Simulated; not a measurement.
Cu interstitial in epsilon TaN

All values below come from PBE, PAW (plane waves to 420 eV). Details: 72-site cell; 4×4×4 Γ-centred k-points; start: void with 4Ta nearest; no spin–orbit coupling; no Hubbard U; energies good to tenths of an eV; the relaxation kept the symmetry of the starting site; relaxed from one start, so a lower configuration may exist; flagged in the runs: a host that isn't quite at rest in this cell.

Neighbours after relaxation, in Å: of the Cu atom: Ta 2.25, Ta 2.25, Ta 2.27, Ta 2.27, N 2.32, N 2.32, N 2.32, N 2.32 (the shell may go on).

The name describes the start; the neighbours show where the atoms ended.

```json
[
 {"charge": "0", "moment (μB)": "quenched", "point group": "C2v", "largest move off a lattice site (Å)": "0.28"}
]
```

Point groups are those of the whole cell at tolerances of 0.03 and 0.1 Å ("near" where only the looser one holds); none is given for unsettled states.

Starting moments that weren't kept: charge 0 began with 1 μB and ended with 0.0.

Flagged in the runs: a host that isn't quite at rest in this cell.
